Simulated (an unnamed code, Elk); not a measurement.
An Elk input for a self-consistent single point of IrRu3 (P6_3/mmc, 8 atoms in the cell) (DFT, PBEsol, all-electron FP-LAPW, Elk's shipped species files, default APW+lo basis):

```
tasks
  0

xctype
  22

rgkmax
  7.0

rmtscf
  0.86

stype
  0

swidth
  0.00999582

avec
   10.0234357081    0.0000001089    0.0000000000
   -5.0117179484    8.6805499020    0.0000000000
    0.0000000000    0.0000000000    7.9601935102

atoms
  2   : nspecies
  'Ru.in'   : spfname
  6   : natoms; atposl, bfcmt below
  0.1658110000  0.3316210000  0.2500000000    0.0 0.0 0.0
  0.8341910000  0.6683810000  0.7500000000    0.0 0.0 0.0
  0.8341910000  0.1658110000  0.7500000000    0.0 0.0 0.0
  0.1658110000  0.8341910000  0.2500000000    0.0 0.0 0.0
  0.6683810000  0.8341910000  0.2500000000    0.0 0.0 0.0
  0.3316210000  0.1658110000  0.7500000000    0.0 0.0 0.0
  'Ir.in'   : spfname
  2   : natoms; atposl, bfcmt below
  0.3333333333  0.6666666667  0.7500000000    0.0 0.0 0.0
  0.6666666667  0.3333333333  0.2500000000    0.0 0.0 0.0

ngridk
  5 5 5
```

Task: Write the same calculation as an input for the unnamed code.

Result: One input that does it (others would too):

Unnamed-code input:
```yaml
crystal:
  lattice:
    - [5.304174, 0.000000, 0.000000]
    - [-2.652087, 4.593549, 0.000000]
    - [0.000000, 0.000000, 4.212353]
  atoms:
    - { symbol: Ru, position_ang: [0.000000, 1.523313, 1.053088] }
    - { symbol: Ru, position_ang: [2.652087, 3.070236, 3.159265] }
    - { symbol: Ru, position_ang: [3.984946, 0.761656, 3.159265] }
    - { symbol: Ru, position_ang: [-1.332859, 3.831893, 1.053088] }
    - { symbol: Ru, position_ang: [1.332859, 3.831893, 1.053088] }
    - { symbol: Ru, position_ang: [1.319228, 0.761656, 3.159265] }
    - { symbol: Ir, position_ang: [-0.000003, 3.062368, 3.159265] }
    - { symbol: Ir, position_ang: [2.652090, 1.531181, 1.053088] }
basis:
  ecutwfc: 420.0
kpoints:
  mp_grid: { grid: [5, 5, 5] }
hamiltonian:
  xc: pbesol
  pseudopotentials: { paw: { folder: ./paw }, kind: paw }
scf:
  occupations: { method: gaussian, width: 0.272 }
output:
  forces: true
  eigenvalues: true
  stress: true
```

Basis, cutoffs, solver keys and any potentials are the target program's own. This input uses DFT, PBEsol, plane waves, PAW files made with PBE.

The starting cell comes from a database of computed structures (which also holds hypothetical and non-ambient phases and stackings), without a prior relaxation at this level. Its lattice was rescaled by a random factor within 2.5 % of one.
